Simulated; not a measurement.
```
CELL_PARAMETERS angstrom
      0.00000     4.29203     4.29203
      4.29203     0.00000     4.29203
      4.29203     4.29203     0.00000
ATOMIC_POSITIONS crystal
  Ti 0.00000 0.00000 0.00000
  Hf 0.00000 0.00000 0.50000
  Ti 0.00000 0.50000 0.00000
  Ti 0.00000 0.50000 0.50000
  Ti 0.50000 0.00000 0.00000
  Ti 0.50000 0.00000 0.50000
  Ti 0.50000 0.50000 0.00000
  Ti 0.50000 0.50000 0.50000
  N  0.25434 0.25434 0.24566
  N  0.25000 0.25000 0.75000
  N  0.25434 0.74566 0.24566
  N  0.25434 0.74566 0.75434
  N  0.74566 0.25434 0.24566
  N  0.74566 0.25434 0.75434
  N  0.75000 0.75000 0.25000
  N  0.74566 0.74566 0.75434
```

Calculation: PBE (plane waves to 420 eV, PAW). Spin–orbit coupling is left out; the runs are not spin-polarised. Its k-point mesh 5×5×5, Fermi–Dirac width 0.05 eV.

Q: Give the composition and order of this alloy cell, and its volume and bond lengths.

A: A 16-atom cell of (Ti,Hf)N started in the rock salt structure, site fractions Ti 0.875, Hf 0.125, short-range order -0.14 among the nearest mixed sites of the first mixed sublattice (0 is random, a negative value favours unlike neighbours), space group Fm-3m at the end, an ordered arrangement that its symmetry holds.
- volume per atom: 9.88 Å³
- N–Ti bonds (within 1.22 times the sum of covalent radii): 2.141 Å on average, from 2.109 to 2.146 (42)
- Hf–N bonds (within 1.22 times the sum of covalent radii): 2.183 Å on average, from 2.183 to 2.183 (6)
